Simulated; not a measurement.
Take BaTiO3 (space group P4mm, No. 99; a = 3.972 Å, c = 4.113 Å) as the base.

Level of theory: r2SCAN (plane waves to 500 eV, PAW, no SOC).

One change was made to it. Results:

```csv
quantity,base,after
shortest interatomic distance,1.821 Å,1.887 Å
gap character,indirect (A to Γ),direct at Γ
band gap,2.23 eV,2.43 eV
```

**Question.** What was done to the base?
A) pressure 4.2 GPa
B) pressure 45 GPa
C) pressure 18 GPa
D) pressure −2 GPa
E) pressure −1 GPa

**Answer.** B, pressure 45 GPa. For comparison, the band gap in the other runs: pressure −2 GPa gives 2.21 eV; pressure −1 GPa gives 2.22 eV; pressure 18 GPa gives 2.38 eV; pressure 4.2 GPa gives 2.26 eV.

Load acts through the strain it causes; cell and atoms are relaxed under it. No phonon test of stability was made. Competing high-pressure phases were not computed. All final runs are without spin polarisation. Along this pressure series the tetragonal distortion shrinks and is gone by 18 GPa; the cells at 18 and 45 GPa are cubic perovskite (Pm-3m). Labels are those of the standard path for the cell's own space group.

The program is a quantum-chemistry and plane-wave code.
